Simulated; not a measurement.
The reference is NaI in the rock salt structure (space group Fm-3m, No. 225; a = 6.528 Å). Axes: x, y, z lie along the cube axes.

Structures relaxed with PBE (PAW, no spin-orbit coupling).

Base:

Simulated powder pattern, Co Kα, λ = 1.79026 Å (kinematic, ideal powder, no thermal factors, no anomalous dispersion; the 8 strongest lines at most, above 2 %, up to 2θ = 90°):

```json
[
 {"2θ (°)": "27.48", "I/Imax (%)": "87", "hkl": "(111)"},
 {"2θ (°)": "31.83", "I/Imax (%)": "100", "hkl": "(200)"},
 {"2θ (°)": "45.64", "I/Imax (%)": "74", "hkl": "(220)"},
 {"2θ (°)": "54.10", "I/Imax (%)": "41", "hkl": "(311)"},
 {"2θ (°)": "56.72", "I/Imax (%)": "26", "hkl": "(222)"},
 {"2θ (°)": "73.41", "I/Imax (%)": "18", "hkl": "(331)"},
 {"2θ (°)": "75.65", "I/Imax (%)": "34", "hkl": "(420)"},
 {"2θ (°)": "84.40", "I/Imax (%)": "26", "hkl": "(422)"}
]
```

Now apply this change: biaxial strain +1.25 %, plane normal [111], relaxed out of plane (Cartesian); in-plane vectors clamped, the third vector and the atoms free.

After the change:

Simulated powder pattern, Co Kα, λ = 1.79026 Å (kinematic, ideal powder, no thermal factors, no anomalous dispersion; the 8 strongest lines at most, above 2 %, up to 2θ = 90°):

```tsv
2θ (°)	d (Å)	I/Imax (%)	hkl
27.20	3.806	66	(1 1 -1)
27.77	3.730	21	(111)
31.68	3.279	100	(200)
45.04	2.337	38	(2 0 -2)
45.78	2.301	36	(220)
53.75	1.980	21	(3 1 -1)
56.11	1.903	20	(2 2 -2)
74.69	1.476	17	(4 0 -2)
```

The indices refer to the base's conventional cell; one index is shown for lines that coincide. The space group is now R-3m (No. 166).

Stability against distortions was not tested.
